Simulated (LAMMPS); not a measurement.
MD of ZnSe (zinc blende) at zero pressure, 4096 atoms, as a crystal; each row is its own run.

Method: classical MD, pair style sw, file CdTeZnSeHgS0.sw (LAMMPS).

| T (K) | volume (Å³/atom) |
|---|---|
| 200 | 22.829 |
| 300 | 22.877 |
| 810 | 23.161 |
| 1080 | 23.323 |
| 1350 | 23.487 |
| 1890 | 23.834 |
| 2160 | 24.024 |

Problem. Fit a straight line, y = a + b x, to these rows (x is the first column, y the second) and predict the run at x = 1620.

Solution. Least squares gives a = 22.686 and b = 0.0006079. At x = 1620 the fit predicts 23.670 Å³/atom. The run itself gave 23.6580 ± 0.0007 Å³/atom, so the fit is 0.051 % high.
